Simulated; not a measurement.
Step 1 of the relaxation of Si vacancy in tetragonal MoSi2, charge 0: positions (Å) and forces (eV/Å). Computed with PBE, PAW (plane waves to 420 eV). 4×4×4 shifted k-points, no spin polarisation. The relaxation began from host sites. No random moves were made, so the site's symmetry is held.

```
53
Lattice="9.6511 0.0000 0.0000 0.0000 9.6511 0.0000 0.0000 0.0000 7.8726" Properties=species:S:1:pos:R:3:forces:R:3 pbc="T T T"
Mo     0.0000     0.0000     0.0000    0.0000    0.0000   -0.5881
Mo     1.6085     1.6085     3.9363    0.7588    0.7588    0.3150
Si     0.0000     0.0000     5.2348    0.0000    0.0000   -0.5180
Si     1.6085     1.6085     1.2985   -0.2640   -0.2640    0.3736
Si     1.6085     1.6085     6.5741   -0.1138   -0.1138   -0.1734
Mo     0.0000     3.2170     0.0000    0.0000    0.4579   -0.0937
Mo     1.6085     4.8255     3.9363    0.0574    0.0000    0.0427
Si     0.0000     3.2170     2.6378    0.0000   -0.6749    0.0378
Si     0.0000     3.2170     5.2348    0.0000   -0.2568   -0.0826
Si     1.6085     4.8255     1.2985   -0.0047    0.0000    0.0587
Si     1.6085     4.8255     6.5741    0.0027    0.0000   -0.0577
Mo     0.0000     6.4341     0.0000    0.0000   -0.4579   -0.0937
Mo     1.6085     8.0426     3.9363    0.7588   -0.7588    0.3150
Si     0.0000     6.4341     2.6378    0.0000    0.6749    0.0378
Si     0.0000     6.4341     5.2348    0.0000    0.2568   -0.0826
Si     1.6085     8.0426     1.2985   -0.2640    0.2640    0.3736
Si     1.6085     8.0426     6.5741   -0.1138    0.1138   -0.1734
Mo     3.2170     0.0000     0.0000    0.4579    0.0000   -0.0937
Mo     4.8255     1.6085     3.9363    0.0000    0.0574    0.0427
Si     3.2170     0.0000     2.6378   -0.6749    0.0000    0.0378
Si     3.2170     0.0000     5.2348   -0.2568    0.0000   -0.0826
Si     4.8255     1.6085     1.2985    0.0000   -0.0047    0.0587
Si     4.8255     1.6085     6.5741    0.0000    0.0027   -0.0577
Mo     3.2170     3.2170     0.0000    0.1285    0.1285   -0.0177
Mo     4.8255     4.8255     3.9363    0.0000    0.0000    0.0456
Si     3.2170     3.2170     2.6378   -0.1118   -0.1118   -0.0367
Si     3.2170     3.2170     5.2348   -0.2696   -0.2696   -0.0964
Si     4.8255     4.8255     1.2985    0.0000    0.0000   -0.0165
Si     4.8255     4.8255     6.5741    0.0000    0.0000   -0.0013
Mo     3.2170     6.4341     0.0000    0.1285   -0.1285   -0.0177
Mo     4.8255     8.0426     3.9363    0.0000   -0.0574    0.0427
Si     3.2170     6.4341     2.6378   -0.1118    0.1118   -0.0367
Si     3.2170     6.4341     5.2348   -0.2696    0.2696   -0.0964
Si     4.8255     8.0426     1.2985    0.0000    0.0047    0.0587
Si     4.8255     8.0426     6.5741    0.0000   -0.0027   -0.0577
Mo     6.4341     0.0000     0.0000   -0.4579    0.0000   -0.0937
Mo     8.0426     1.6085     3.9363   -0.7588    0.7588    0.3150
Si     6.4341     0.0000     2.6378    0.6749    0.0000    0.0378
Si     6.4341     0.0000     5.2348    0.2568    0.0000   -0.0826
Si     8.0426     1.6085     1.2985    0.2640   -0.2640    0.3736
Si     8.0426     1.6085     6.5741    0.1138   -0.1138   -0.1734
Mo     6.4341     3.2170     0.0000   -0.1285    0.1285   -0.0177
Mo     8.0426     4.8255     3.9363   -0.0574    0.0000    0.0427
Si     6.4341     3.2170     2.6378    0.1118   -0.1118   -0.0367
Si     6.4341     3.2170     5.2348    0.2696   -0.2696   -0.0964
Si     8.0426     4.8255     1.2985    0.0047    0.0000    0.0587
Si     8.0426     4.8255     6.5741   -0.0027    0.0000   -0.0577
Mo     6.4341     6.4341     0.0000   -0.1285   -0.1285   -0.0177
Mo     8.0426     8.0426     3.9363   -0.7588   -0.7588    0.3150
Si     6.4341     6.4341     2.6378    0.1118    0.1118   -0.0367
Si     6.4341     6.4341     5.2348    0.2696    0.2696   -0.0964
Si     8.0426     8.0426     1.2985    0.2640    0.2640    0.3736
Si     8.0426     8.0426     6.5741    0.1138    0.1138   -0.1734
```

The cell's energy here lies 0.46 eV above the relaxed end, reached after 7 steps.
